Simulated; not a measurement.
```xyz
2
Lattice="0.0000 2.7362 2.7909 2.7362 0.0000 2.7909 2.7362 2.7362 0.0000" Properties=species:S:1:pos:R:3 pbc="T T T"
Mg     0.0000     0.0000     0.0000
Se     2.7362     2.7362     2.7909
```

No spin polarisation.

Method: r2SCAN, PAW, 500 eV (spin-orbit coupling left out). k-mesh 10×10×10 (Γ-centred); smearing 0.05 eV (Fermi–Dirac).

Question: Predict the stress and smallest direct gap.

Answer: The stress (xx, yy, zz, yz, xz, xy; compression positive) comes out as (-0.72, -0.72, -2.22, 0.00, 0.00, 0.00) GPa and the smallest direct gap comes out as 3.24 eV.

The cells carry an imposed strain or load. Stability against distortions was not tested. The cell was made from MgSe in the rock salt structure (space group Fm-3m, No. 225) by this change: uniaxial strain ε_zz = +2.00 %.
